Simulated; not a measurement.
Terminations of the (100) face of zinc-blende BN against the chemical potential of N. Δμ(N) runs from -2.35 eV (B-rich) to 0 (N-rich), a span set by the bulk's formation energy; reservoirs: alpha boron, ½ N2(g). Values are surface energies in J/m², without vibrational terms. Labels give the top and bottom planes; other terminations than these are not in the comparison. The slabs are relaxed in 1×1 surface cells, so reconstructions such as dimer rows, which would lower the energies, are left out.

These are PBE (plane waves to 420 eV, PAW) values and carry that method's errors.

Terminations: N / N (excess 1 N); B / B (excess 1 B).

Problem. Which termination is lowest at each limit, and at what surface energy?

Solution. B-rich: B / B (excess 1 B), 7.06 J/m²; N-rich: N / N (excess 1 N), 7.23 J/m².
